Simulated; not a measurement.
The parent structure is SiO2 in the rutile structure (space group P4_2/mnm, No. 136; a = 4.185 Å, c = 2.669 Å).

The other end (x = 1) is SiS₂ in the rutile structure (space group P4_2/mnm, No. 136; a hypothetical phase, not in the database extracts checked; made of chains): 17.76 Å³/atom, gap 0.32 eV; this end may not be an ambient phase.

All numbers come from r2SCAN, without spin-orbit coupling.

Base values:

| Item | Result |
|---|---|
| Band gap | 6.51 eV |
| Gap character | direct at Γ |

It is then changed as follows: S replaces 37.5 % of the O, ordered in a cell of 12 atoms (starting symmetry Pm) and fully relaxed.

Tabulated Pauling electronegativity and covalent radius: O 3.44, 0.66 Å; S 2.58, 1.05 Å.

Starting cell:

```yaml
crystal:
  lattice:
    - [0.00000, 0.00000, -3.04124]
    - [-4.76920, -4.76920, 0.00000]
    - [-4.76920, 4.76920, 0.00000]
  atoms:
    - { symbol: Si, position: [0.50000, 0.50000, 0.00000] }
    - { symbol: Si, position: [0.50000, 0.00000, 0.50000] }
    - { symbol: Si, position: [0.00000, 0.00000, 0.00000] }
    - { symbol: Si, position: [0.00000, 0.50000, 0.50000] }
    - { symbol: S, position: [0.50000, 0.19390, 0.00000] }
    - { symbol: O, position: [0.50000, 0.69390, 0.50000] }
    - { symbol: O, position: [0.00000, 0.50000, 0.19390] }
    - { symbol: O, position: [0.00000, 0.00000, 0.69390] }
    - { symbol: S, position: [0.00000, 0.50000, 0.80610] }
    - { symbol: S, position: [0.00000, 0.00000, 0.30610] }
    - { symbol: O, position: [0.50000, 0.80610, 0.00000] }
    - { symbol: O, position: [0.50000, 0.30610, 0.50000] }
```

Q: How does this affect the band gap?

A: The band gap decreases by 4.81 eV (6.51 eV → 1.70 eV).

Q: Estimate the effect on the gap character.

A: The gap character (in this cell's own zone, which can be folded) becomes indirect, A → Γ (base: direct at Γ).

Q: What happens to the mixing energy?

A: The mixing energy amounts to +0.259 eV/atom (against an end that may be hypothetical).

Q: What does the calculation give for the deviation of the volume from the linear after the change?

A: The deviation of the volume from the linear (Vegard-type) interpolation amounts to +17.3 %.

These are small ordered cells, not random alloys; other orderings at the same x differ. No phonon test of stability was made. Under x(S) = 0.375, 12 atoms, Pm the cell changed shape so far that it is another structure. k-point labels follow each cell's own Brillouin zone.
